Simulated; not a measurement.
Consider PbSe in the rock salt structure (space group Fm-3m, No. 225).

```
PbSe
1.0
    0.00000     3.10889     3.10889
    3.10889     0.00000     3.10889
    3.10889     3.10889     0.00000
Pb Se
1 1
Direct
  0.00000   0.00000   0.00000
  0.50000   0.50000   0.50000
```

Cartesian axes are those of the cell as printed.

Computed with plane-wave PAW DFT at the PBE level (unnamed code 420 eV), without spin-orbit coupling.

Before the change:

The band gap comes out as 0.43 eV and the electron mass is 0.15 mₑ along k, 0.12 mₑ across (at L).

Now apply this change: compressive biaxial strain of 1.00 % in the plane normal to [001], as in epitaxy on a mismatched substrate; the out-of-plane cell vector and the atoms relax.

How does this affect the ratio −ε⊥/ε∥, band gap and electron mass?

The ratio −ε⊥/ε∥ amounts to 0.21; the band gap falls by 0.058 eV, from 0.43 eV to 0.38 eV; the electron mass becomes 0.13 mₑ along k, 0.12 mₑ across (at L) (base: 0.15 mₑ along k, 0.12 mₑ across (at L)).

With Pb present, leaving out spin-orbit coupling can change the band edges. Effective masses come from finite differences of ±0.01 Å⁻¹. Along k means along the line from Γ to the band edge. Stability against distortions was not tested.
